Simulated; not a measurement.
Consider a (001) superlattice of 10 layers of CdS and 4 of CdSe (both in the rock salt type), in-plane lattice that of CdSe; the cell holds Cd14S10Se4 (CdS and CdSe held in this type, which need not be the stable form).

Level of theory: PBE (plane waves to 420 eV, PAW). Scalar-relativistic, without spin–orbit coupling; PBE gaps are too small against experiment. Its k-point mesh 8×8×1, Fermi–Dirac width 0.01 eV.

Question: Predict its period and gap.

Answer: 
- period: 38.09 Å
- in-plane lattice vector: 4.056 Å
- strain of bulk CdS held on this lattice, in plane and along the normal: +4.39 %, then -3.25 %
- PBE gap of the superlattice over the mesh and listed points off it: closed, bands overlapping by 0.2 eV, a closing that PBE's small gaps can cause
- band offsets: not given, since the middle of a layer isn't like its bulk (the averaged potential bends, or planes rumple or pair)
